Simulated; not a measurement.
**InAs: response to strain**

The reference is InAs in the zinc blende structure (space group F-43m, No. 216; a = 6.0873 Å). Axes: x, y, z lie along the cube axes.

Strains are applied to the cell and any free atomic positions relax.

The values are results of PBEsol/PAW, without spin-orbit coupling, not measurements.

Candidates:
(a) tensor shear ε_xy = +1.14 %
(b) tensor shear ε_xy = +0.86 %
(c) tensor shear ε_xy = +0.29 %
(d) tensor shear ε_xy = +2.00 %

Notes on the quantities. energy relative to the base: free energy F.

Problem. Order them by energy relative to the base, highest first.

Solution. (d) tensor shear ε_xy = +2.00 % (+4.9 meV/atom), (a) tensor shear ε_xy = +1.14 % (+1.6 meV/atom), (b) tensor shear ε_xy = +0.86 % (+0.9 meV/atom), (c) tensor shear ε_xy = +0.29 % (+0.1 meV/atom)

Whether these cells are dynamically stable was not tested. The final runs are not spin-polarised.
